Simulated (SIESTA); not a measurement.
A self-consistent single point of CrCuO2 (R-3m, 4 atoms in the cell) with SIESTA.

Method of the run: LDA PW92+U, numerical atomic orbitals TZP, PseudoDojo LDA standard norm-conserving potentials (rewritten from UPF to PSML) run with SIESTA.

```
CrCuO2
1.0
    1.48941     0.85991     5.61607
   -1.48941     0.85991     5.61607
    0.00000    -1.71982     5.61607
Cu Cr O
1 1 2
Cartesian
  0.00000   0.00000   0.00000
  0.00000   0.00000   8.42411
  0.00000   0.00000   1.79602
  0.00000   0.00000  15.05220
```
Moments meant for the start (each program seeds them in its own way; μB, in the order of the atoms Cu Cr O O): 0.0 3.0 0.0 0.0.

Reference input (self-consistent single point, DFT, LDA PW92+U, numerical atomic orbitals TZP, PseudoDojo LDA standard norm-conserving potentials (rewritten from UPF to PSML)): XC.functional = LDA; XC.authors = PW92; potentials = PseudoDojo LDA standard; PAO.BasisSize = TZP; PAO.EnergyShift = 0.01 Ry; MeshCutoff = 300 Ry; kgrid.MonkhorstPack = 6 6 6; OccupationFunction = FD; ElectronicTemperature = 1160.45 K; Spin = polarized; DM.InitSpin = [1 +0.00, 2 +3.00, 3 +0.00, 4 +0.00]; DFTU.ProjectorGenerationMethod = 2. This run's input differs from it in these lines:

```diff
@@ -29,3 +29,3 @@
 PAO.EnergyShift              0.01 Ry
-MeshCutoff                   300 Ry
+MeshCutoff                   240 Ry
 %block kgrid.MonkhorstPack
```

Output (repeated stretches shortened):

```
        iscf     Eharris(eV)        E_KS(eV)     FreeEng(eV)     dDmax    Ef(eV) dHmax(eV)
   scf:    1    -8093.896334    -8346.826076    -8346.991317  1.238279  1.947887 79.128187
     spin moment: {S} , |S| = {        0.0        0.0    2.92962 }     2.92962
   scf:    2    -8284.108094    -8411.774298    -8411.836843  0.576972  0.249395 47.569580
     spin moment: {S} , |S| = {        0.0        0.0    1.18950 }     1.18950
   scf:    3    -8483.534602    -8463.577809    -8463.586901  0.210992 -0.924754 13.519526
     spin moment: {S} , |S| = {        0.0        0.0    2.98091 }     2.98091
   [... lines left out ...]
     spin moment: {S} , |S| = {        0.0        0.0    3.00003 }     3.00003
hubbard_term: recalculating local occupations   21
hubbard_term: maximum change in local occup.    0.000777
   scf:   30    -8470.655375    -8470.655372    -8470.655534  0.000159 -3.004117  0.000924
     spin moment: {S} , |S| = {        0.0        0.0    3.00003 }     3.00003
hubbard_term: recalculating local occupations   22
hubbard_term: maximum change in local occup.    0.000840
   scf:   31    -8470.655428    -8470.655428    -8470.655589  0.000053 -3.003848  0.000900
     spin moment: {S} , |S| = {        0.0        0.0    3.00003 }     3.00003
SCF Convergence by DM+H criterion
max |DM_out - DM_in|         :     0.0000525591
max |H_out - H_in|      (eV) :     0.0008995966
DFT+U population converged by dTol_pop criteria:
max |pop(DFT+U)_i - pop(DFT+U)_j|:     0.0008396363
SCF cycle converged after 31 iterations

Using DM_out to compute the final energy and forces
hubbard_term: recalculating local occupations   23
hubbard_term: maximum change in local occup.    0.000840
hubbard_term: recalculating Hamiltonian and forces

siesta: E_KS(eV) =            -8470.6543

siesta: E_KS - E_eggbox =     -8470.6543

siesta: Atomic forces (eV/Ang):
     1   -0.000000    0.000000    0.000000
     2   -0.000000    0.000000   -0.000000
     3   -0.000000    0.000003    0.697115
     4   -0.000000   -0.000003   -0.697115
   Tot   -0.000000    0.000000    0.000000
   Max    0.697115
   [... lines left out ...]
siesta: FreeEng =     -8470.654475
siesta: Cell volume =         43.156914 Ang**3
siesta:         -46.39623992         67.96041265  kBar
   [... lines left out ...]
             -0.168   0.312   0.358   0.312   0.003   0.006   0.004   0.006

              0.003

mulliken: Qtot =       21.000

Mulliken Atomic Populations:
Atom #   charge [q] valence [e]      Sz [e]  Species
     1     0.216455   18.783545   -0.022241  Cu
     2     0.656902   13.343098    3.177934  Cr
     3    -0.436679    6.436679   -0.077831  O
     4    -0.436679    6.436679   -0.077831  O
 Total    -0.000000                3.000030
```

The run converged in 31 iterations. Against the reference run the free energy stays essentially unchanged (within 1 meV/atom), the pressure moves little (-4.56 to -4.64 GPa), the largest force goes from 0.716 to 0.697 eV/Å, the gap on the mesh moves little (1.410 to 1.411 eV) and the size of the net moment stays at 0.75 μB/atom.

The starting cell was generated: these elements placed on a structure prototype, without a prior relaxation; it need not be a known phase or ordering of this composition. Its lattice was rescaled by a random factor within 2.5 % of one. With one magnetic atom in the cell only a parallel order is possible. With U or open f shells several self-consistent states can exist. Values carry the incompleteness of an atom-centred basis.

Cost on one core of a shared machine: roughly 3 min.
